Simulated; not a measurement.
```yaml
crystal:
  lattice:
    - [3.20577, 0.00000, 0.00000]
    - [-1.60289, 2.77628, 0.00000]
    - [0.00000, 0.00000, 31.40000]
  atoms:
    - { symbol: B, position: [0.33333, 0.66667, 0.27847] }
    - { symbol: P, position: [0.66667, 0.33333, 0.27851] }
    - { symbol: B, position: [0.33333, 0.66667, 0.38967] }
    - { symbol: P, position: [0.00000, 0.00000, 0.38965] }
    - { symbol: B, position: [0.33333, 0.66667, 0.50001] }
    - { symbol: P, position: [0.66667, 0.33333, 0.50001] }
    - { symbol: B, position: [0.33333, 0.66667, 0.61031] }
    - { symbol: P, position: [0.00000, 0.00000, 0.61033] }
    - { symbol: B, position: [0.33333, 0.66667, 0.72154] }
    - { symbol: P, position: [0.66667, 0.33333, 0.72150] }
```

These are PBE+D3(BJ) (plane waves to 420 eV, PAW) values and carry that method's errors. Spin–orbit coupling is left out; PBE gaps are too small against experiment. Its k-point mesh 12×12×1, Fermi–Dirac width 0.01 eV. A dipole correction is on.

Name the layers and their stacking, and give its gap as sampled on this mesh.

5 layers of BP-ML, started at antiparallel, shifted by (2/3,1/3) (BP-ML is planar boron phosphide; facing B atop B, with P over the hollows, a registry that symmetry holds and whose stability against sliding was not tested; BP-ML a predicted or substrate-bound sheet, here free). The gap is an upper bound: both sampled edges lie at K, where the bands are steep and closely spaced, and between mesh points the gap may be smaller, indirect or closed.
```
Property                                                                         Result
---------------------------------------------------------------------  ----------------
step of the vacuum level across the stack (top less bottom)                     0.00 eV
PBE gap over the mesh and listed points off it                          0.03 eV, direct
valence and conduction edges under the vacuum level of the lower face  5.19 and 5.15 eV
```
